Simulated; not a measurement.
System: ZnGa₂S₄ (I-4, No. 82, 7 atoms in the cell; start mp-5350). Method: PBEsol (plane waves, PAW).

Run with plane-wave cutoff 500 eV, 10×10×10 k mesh, Fermi–Dirac smearing 0.05 eV, scalar-relativistic PAW data made under PBE.

Cell (relaxed at this level):

```cif
data_Ga2S4Zn
_chemical_formula_sum 'Zn1 Ga2 S4'
_space_group_name_H-M_alt 'P 1'
_space_group_IT_number 1
_cell_length_a 6.36513
_cell_length_b 6.36513
_cell_length_c 6.36513
_cell_angle_alpha 131.193
_cell_angle_beta 131.193
_cell_angle_gamma 71.507
loop_
_space_group_symop_operation_xyz
  'x, y, z'
loop_
_atom_site_label
_atom_site_type_symbol
_atom_site_fract_x
_atom_site_fract_y
_atom_site_fract_z
_atom_site_occupancy
Zn1 Zn 0.25000 0.75000 0.50000 1
Ga1 Ga 0.00000 0.00000 0.00000 1
Ga2 Ga 0.75000 0.25000 0.50000 1
S1 S 0.38111 0.37451 0.51942 1
S2 S 0.62549 0.14491 0.00660 1
S3 S 0.85509 0.86169 0.48058 1
S4 S 0.13831 0.61889 0.99340 1
```

### Question
Predict the band gap.

### Answer

* **band gap**: 2.32 eV (on the SCF k mesh)

Note: the relaxation could not lower the start's symmetry, so the cell can be a saddle point above a distorted one.

Spin–orbit coupling is not included.

The computed numbers hold no vibrational or temperature effects.

A start named mp-… is a Materials Project structure, which need not be a measured phase.
